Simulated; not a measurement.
# InP: point defects

The parent structure is a 24-atom supercell of InP in the zinc blende structure (space group F-43m, No. 216; a = 5.8782 Å) at its relaxed geometry.

One neutral defect a cell, atoms relaxed at fixed cell.

Computed with DFT with PBEsol, PAW potentials and a 420 eV plane-wave cutoff, scalar-relativistic without spin-orbit coupling.

```json
[
 {"case": "perfect supercell", "largest displacement of a host atom from its site in the perfect cell": "–", "total moment of the cell": "–", "pressure": "0.0 GPa"},
 {"case": "Li interstitial (started 2.55 Å from the nearest host atom)", "largest displacement of a host atom from its site in the perfect cell": "0.07 Å", "total moment of the cell": "0.0 μB", "pressure": "1.5 GPa"},
 {"case": "In on a P site (antisite)", "largest displacement of a host atom from its site in the perfect cell": "___", "total moment of the cell": "0.4 μB", "pressure": "1.8 GPa"},
 {"case": "In vacancy", "largest displacement of a host atom from its site in the perfect cell": "___", "total moment of the cell": "1.2 μB", "pressure": "-1.8 GPa"},
 {"case": "N on a P site, symmetric start", "largest displacement of a host atom from its site in the perfect cell": "0.31 Å", "total moment of the cell": "0.0 μB", "pressure": "-2.5 GPa"}
]
```

Q: Complete the table.

A: 
- In on a P site (antisite), largest displacement of a host atom from its site in the perfect cell: 0.20 Å
- In vacancy, largest displacement of a host atom from its site in the perfect cell: 0.25 Å

InP itself is non-magnetic; other spin states of the defects were not ruled out. The cell is small, so the values are those of an ordered compound at a high defect concentration; dilute-limit values will differ. The mesh was chosen for an insulator and is coarse for the Li interstitial, the antisite and the In vacancy, which are gapless here; their total moments, fractional for the latter two, may change with a denser mesh or a larger cell. Defects with a symmetric start kept the site's symmetry and may sit on a saddle; the others started slightly shaken. Seeded moments were not kept for Li interstitial (started 2.55 Å from the nearest host atom) and N on a P site.
